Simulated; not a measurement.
Base system: CaO in the rock salt structure (space group Fm-3m, No. 225; a = 4.831 Å). Axes: x, y, z lie along the cube axes.

Level of theory: PBE, PAW, cutoff 420 eV, no SOC.

Strains are applied to the cell and any free atomic positions relax; under biaxial strain the out-of-plane vector relaxes too.

One change was made to it. Results:

```json
[
 {"quantity": "energy relative to the base (free energy F)", "base": "0 meV/atom", "after": "+9.2 meV/atom"},
 {"quantity": "valence-band top at Γ (three highest levels, from the VBM)", "base": "0.00, 0.00, 0.00 eV", "after": "0.00, 0.00, -0.11 eV"}
]
```

Task: Which of these changes matches the shifts?
A. biaxial strain +0.42 %, plane normal [111], relaxed out of plane
B. biaxial strain +1.25 %, plane normal [111], relaxed out of plane
C. biaxial strain −1.67 %, plane normal [111], relaxed out of plane
D. biaxial strain −0.42 %, plane normal [111], relaxed out of plane
E. biaxial strain −2.08 %, plane normal [111], relaxed out of plane

Result: E, biaxial strain −2.08 %, plane normal [111], relaxed out of plane. For comparison, the energy relative to the base in the other runs: biaxial strain +1.25 %, plane normal [111], relaxed out of plane gives +3.1 meV/atom; biaxial strain −1.67 %, plane normal [111], relaxed out of plane gives +5.9 meV/atom; biaxial strain −0.42 %, plane normal [111], relaxed out of plane gives +0.4 meV/atom; biaxial strain +0.42 %, plane normal [111], relaxed out of plane gives +0.4 meV/atom.

The levels and masses belong to the bands next to the band gap. Stability against distortions was not tested.
